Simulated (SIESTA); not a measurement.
A self-consistent single point of BaSnO₃ (Pm-3m, 5 atoms in the cell) with SIESTA.

Level of theory: SIESTA with LDA PW92, numerical atomic orbitals TZP, PseudoDojo LDA standard norm-conserving potentials (rewritten from UPF to PSML).

```yaml
crystal:
  lattice:
    - [4.14554, 0.00000, 0.00000]
    - [0.00000, 4.14554, 0.00000]
    - [0.00000, 0.00000, 4.14554]
  atoms:
    - { symbol: Ba, position: [0.50000, 0.50000, 0.50000] }
    - { symbol: Sn, position: [0.00000, 0.00000, 0.00000] }
    - { symbol: O, position: [0.00000, 0.50000, 0.00000] }
    - { symbol: O, position: [0.50000, 0.00000, 0.00000] }
    - { symbol: O, position: [0.00000, 0.00000, 0.50000] }
```

Reference input (self-consistent single point, DFT, GGA PBE, numerical atomic orbitals TZP, PseudoDojo PBE standard norm-conserving potentials (rewritten from UPF to PSML)): XC.functional = GGA; XC.authors = PBE; potentials = PseudoDojo PBE standard; PAO.BasisSize = TZP; PAO.EnergyShift = 0.005 Ry; MeshCutoff = 400 Ry; kgrid.MonkhorstPack = 4 4 4; OccupationFunction = MP; OccupationMPOrder = 0; ElectronicTemperature = 580.23 K; MaxSCFIterations = 150; SCF.Mixer.Method = Pulay. This run's input differs from it in these lines:

```diff
@@ -1,2 +1,2 @@
-# files in the folder: Ba.psml Sn.psml O.psml (PseudoDojo PBE standard)
+# files in the folder: Ba.psml Sn.psml O.psml (PseudoDojo LDA standard)
 SystemName  BaSnO3
@@ -26,4 +26,4 @@
 
-XC.functional                GGA
-XC.authors                   PBE
+XC.functional                LDA
+XC.authors                   PW92
 PAO.BasisSize                TZP
```

Log, with long lists cut:

```
        iscf     Eharris(eV)        E_KS(eV)     FreeEng(eV)     dDmax    Ef(eV) dHmax(eV)
   scf:    1    -4218.049326    -4245.841620    -4245.841620  1.632348 -8.813912  8.426175
   scf:    2    -4251.458104    -4248.804863    -4248.804863  0.218303 -8.976142  5.987418
   scf:    3    -4253.148753    -4252.080084    -4252.080084  0.726137 -7.721482  1.724574
   scf:    4    -4251.645659    -4251.949485    -4251.949485  0.300051 -8.288517  1.564045
   scf:    5    -4252.233813    -4252.141679    -4252.141688  0.175520 -8.074707  0.213601
   [... 2 lines left out ...]
   [... lines left out ...]
   scf:   10    -4252.144814    -4252.144804    -4252.145014  0.000193 -8.022129  0.005378
   scf:   11    -4252.144830    -4252.144817    -4252.145015  0.000304 -8.021922  0.000558
mix: Pulay -- inversion failed, > SVD [rank/size] 5 / 7
   scf:   12    -4252.144816    -4252.144817    -4252.145015  0.000020 -8.021928  0.000199
mix: Pulay -- inversion failed, > SVD [rank/size] 5 / 7
   scf:   13    -4252.144816    -4252.144816    -4252.145015  0.000012 -8.021929  0.000008
mix: Pulay -- inversion failed, > SVD [rank/size] 4 / 7
   scf:   14    -4252.144816    -4252.144816    -4252.145015  0.000001 -8.021929  0.000007
SCF Convergence by DM+H criterion
max |DM_out - DM_in|         :     0.0000005128
max |H_out - H_in|      (eV) :     0.0000068191
SCF cycle converged after 14 iterations

Using DM_out to compute the final energy and forces

siesta: E_KS(eV) =            -4252.1448

siesta: E_KS - E_eggbox =     -4252.1448

siesta: Atomic forces (eV/Ang):
     1   -0.000000   -0.000000   -0.000000
     2   -0.000000    0.000000   -0.000000
     3   -0.000000   -0.000000    0.000000
     4    0.000000   -0.000000    0.000000
     5   -0.000000   -0.000000    0.000000
   Tot   -0.000000    0.000000   -0.000000
   Max    0.000000
   Res    0.000000    sqrt( Sum f_i^2 / 3N )
   Max    0.000000    constrained

Stress tensor Voigt[x,y,z,yz,xz,xy] (kbar):       25.15       25.15       25.15       -0.00        0.00       -0.00
   [... lines left out ...]
siesta: FreeEng =     -4252.145015
siesta: Cell volume =         71.243289 Ang**3
siesta:         -25.15250213        -25.15250213  kBar
   [... lines left out ...]
             -0.210   0.060   0.672   0.060   0.003   0.003   0.007   0.003

              0.003

mulliken: Qtot =       42.000

Mulliken Atomic Populations:
Atom #   charge [q] valence [e]  Species
     1     2.077876    7.922124  Ba
     2    -0.590811   14.590811  Sn
     3    -0.495688    6.495688  O
     4    -0.495688    6.495688  O
     5    -0.495688    6.495688  O
 Total     0.000000
```

The run converged in 14 iterations. Against the reference run the pressure goes from 7.86 to -2.52 GPa and the gap on the mesh goes from 0.306 to 0.159 eV.

The starting cell comes from a database of computed structures (which also holds hypothetical and non-ambient phases and stackings), without a prior relaxation at this level. Its lattice was rescaled by a random factor within 2.5 % of one. Values carry the incompleteness of an atom-centred basis. The negative Mulliken charge on tin is an artefact of how this analysis shares out overlapping orbitals: tin is a cation here. The basis of the alkali or alkaline-earth atoms may lack their empty d shell, which can raise the gap.

Cost on one core of a shared machine: roughly 70 s.
